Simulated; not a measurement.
ZnSe under load (space group F-43m), the program with r2SCAN with spin-orbit coupling, rigid bands. Condition of this run: hydrostatic pressure of -0.8 GPa (compression positive) (the target of the relaxation). Band gap 1.77 eV, N_c = 1.21e18 cm⁻³ and N_v = 2.77e19 cm⁻³ at 300 K, conductivity masses of 0.134 mₑ (electrons) and 0.678 mₑ (holes). Take k_BT = 0.02585 eV.

Q: What thermal injection velocity √(2k_BT/πm) limits a ballistic channel?

A: 1.47e7 cm/s for electrons and 6.53e6 cm/s for holes, a ratio of √(m_h/m_e) = 2.25, for dilute carriers.

Q: A film of it is 5 nm thick. Estimate the confinement energies in an infinite well.

A: ħ²π²/(2m t²) = 0.376 eV·nm²/(m/mₑ × t²) gives 112 meV for electrons and 22.2 meV for holes, so the gap would widen to about 1.90 eV. Finite barriers and nonparabolic bands lower this, and with several valleys or bands the heaviest mass along the normal sets the lowest level, not this average.

Q: Find the intrinsic carrier density and the intrinsic Fermi level.

A: n_i = √(N_c N_v) exp(−E_g/2k_BT) = 5.79e18 × exp(−34.23) = 7.9e3 cm⁻³. The level lies (k_BT/2) ln(N_v/N_c) = 40 meV from mid-gap (positive towards the conduction band). Each 0.1 eV added to the gap lowers n_i by a factor of 6.9.

Rigid bands with the computed gap; masses take one relaxation time for all states. Geometry: cell and atoms relaxed with PBEsol.
